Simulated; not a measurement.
Functionals compared on NH3 on the 1x1 (100) surface of rock-salt TiN (cut with top plane N + Ti), one in a 2x2 cell, started at the site 'top Ti', in the program (plane waves, PAW). The structure was relaxed with PBE; the other rows are single points on it, each with its references at the same level. Cutoff 420 eV (500 eV for r2SCAN).

Host crystal: rock-salt TiN, a metal or without a clear band gap (PBE).

Slab: 36 atoms, 6.5 Å thick at the start under the adsorbate (thin: gaps and levels are the slab's own); k 5x5x1, smearing 0.1 eV, dipole-corrected; 16 atoms held, the rest relaxed; held to the start's symmetry, so lower structures may exist; no spin, no spin-orbit, no U, no dispersion correction. At the end it is bonded to Ti. In PBE it is, or lies within 0.03 eV of, the lowest of the starts that converged. These notes are the PBE run's. Adsorption energies are against NH3(g). A negative adsorption energy means that the adsorbate is more stable on the surface than in its reference.

| functional | adsorption energy (eV) | work function of the top face (eV) | change of the work function (eV) | rough cost of the single point |
|---|---|---|---|---|
| PBE | -0.54 | 1.71 | -1.11 | – |
| RPBE | -0.31 | 1.68 | -0.95 | about 2.5 core-minutes (a rough figure) |
| r2SCAN | -0.70 | 1.55 | -1.18 | roughly 4 core-minutes |

The program is a first-principles code.
